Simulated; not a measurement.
Consider a (001) superlattice of 6 layers of BaS and 6 of BaSe (both in the rock salt type), in-plane lattice that of BaSe; the cell holds Ba12S6Se6. Offsets are the edge of BaSe less that of BaS.

The numbers are results of PBE (plane waves to 420 eV, PAW), not measurements. Scalar-relativistic, without spin–orbit coupling; PBE gaps are too small against experiment. Its k-point mesh 5×5×1, Fermi–Dirac width 0.01 eV.

### Question
Predict its period, gap and band alignment.

### Answer
period: 39.00 Å
in-plane lattice vector: 4.707 Å
strain of bulk BaS held on this lattice, in plane and along the normal: +3.56 %, then -1.32 %
PBE gap of the superlattice over the mesh and listed points off it: 1.97 eV
valence offset, BaSe less BaS (PBE): +0.28 eV
conduction offset, BaSe less BaS (PBE): +0.11 eV
alignment (PBE): type II (staggered)
